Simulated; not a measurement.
## Refining one setting for MgSe (Fm-3m, 2 atoms in the cell)

```xyz
2
Lattice="0.0000 2.7671 2.7671 2.7671 0.0000 2.7671 2.7671 2.7671 0.0000" Properties=species:S:1:pos:R:3 pbc="T T T"
Mg     0.0000     0.0000     0.0000
Se     2.7671     2.7671     2.7671
```

Level of theory: HSE06, default PAW files made with PBE (plane waves).

The starting cell comes from a database of computed structures (which also holds hypothetical and non-ambient phases and stackings), without a prior relaxation at this level. Its lattice was rescaled by a random factor within 2.5 % of one. The program's pressure includes its estimate of the finite-basis (Pulay) stress. The gaps are read on each run's mesh alone: the odd meshes miss the zone-boundary point X and give larger gaps here than the even ones, so the gap does not converge smoothly with the mesh.

Held fixed: basis.ecutwfc = 420 eV; hamiltonian.xc = hse06; hamiltonian.pseudopotentials = {kind: paw} (the program's default PAW files); scf.occupations.method = fermi_dirac; scf.occupations.width = 0.05 eV.

The k-mesh was refined from run 1 to run 5 (kpoints.mp_grid.grid: 2 2 2, 3 3 3, 4 4 4, 5 5 5, 6 6 6); the table counts the k-points left after symmetry. Energies are per atom, relative to the last run.

| run | ΔF (meV/atom) | pressure (GPa) | gap on the mesh (eV) | k-points | iterations |
|---|---|---|---|---|---|
| 1 | 746.2 | 3.90 | 2.502 | 3 | 12 |
| 2 | 127.7 | -0.87 | 3.338 | 4 | 11 |
| 3 | 26.6 | -1.96 | 2.585 | 8 | 11 |
| 4 | 5.1 | -2.21 | 3.012 | 10 | 11 |
| 5 | 0.00 | -2.28 | 2.590 | 16 | 11 |

Keys are those of the program.
